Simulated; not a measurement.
# Pressure series in KCl

Take KCl in the rock salt structure (space group Fm-3m, No. 225; a = 6.292 Å) as the base.

Cell and atoms are relaxed at each pressure.

Computed with Kohn–Sham DFT with the r2SCAN functional, run with PAW and 500 eV plane waves, without spin-orbit coupling.

```json
[
 {"case": "base", "lattice parameter a": "6.292 Å", "electron mass": "0.45 mₑ (at Γ)", "band gap": "5.83 eV"},
 {"case": "pressure −2 GPa", "lattice parameter a": "[?]", "electron mass": "[?]", "band gap": "[?]"},
 {"case": "pressure −1 GPa", "lattice parameter a": "6.421 Å", "electron mass": "0.46 mₑ (at Γ)", "band gap": "5.62 eV"},
 {"case": "pressure 0.3 GPa", "lattice parameter a": "6.261 Å", "electron mass": "0.44 mₑ (at Γ)", "band gap": "5.88 eV"},
 {"case": "pressure 0.7 GPa", "lattice parameter a": "6.222 Å", "electron mass": "0.44 mₑ (at Γ)", "band gap": "5.95 eV"},
 {"case": "pressure 1.5 GPa", "lattice parameter a": "6.154 Å", "electron mass": "0.44 mₑ (at Γ)", "band gap": "6.07 eV"},
 {"case": "pressure 3 GPa", "lattice parameter a": "6.052 Å", "electron mass": "0.43 mₑ (at Γ)", "band gap": "6.27 eV"},
 {"case": "pressure 5 GPa", "lattice parameter a": "5.945 Å", "electron mass": "0.42 mₑ (at Γ)", "band gap": "6.50 eV"},
 {"case": "pressure 7.5 GPa", "lattice parameter a": "5.839 Å", "electron mass": "1.2 mₑ along k, 0.45 mₑ across (at X)", "band gap": "6.69 eV"},
 {"case": "pressure 10 GPa", "lattice parameter a": "5.754 Å", "electron mass": "1.2 mₑ along k, 0.44 mₑ across (at X)", "band gap": "6.59 eV"}
]
```

Q: Some entries are withheld; estimate them.

A: 
- pressure −2 GPa, lattice parameter a: 6.616 Å
- pressure −2 GPa, electron mass: 0.47 mₑ (at Γ)
- pressure −2 GPa, band gap: 5.34 eV

Load acts through the strain it causes; cell and atoms are relaxed under it. Masses are band curvatures over ±0.01 Å⁻¹ around the edge. Along k means along the line from Γ to the band edge. No phonon test of stability was made. No other phases were tried under pressure.
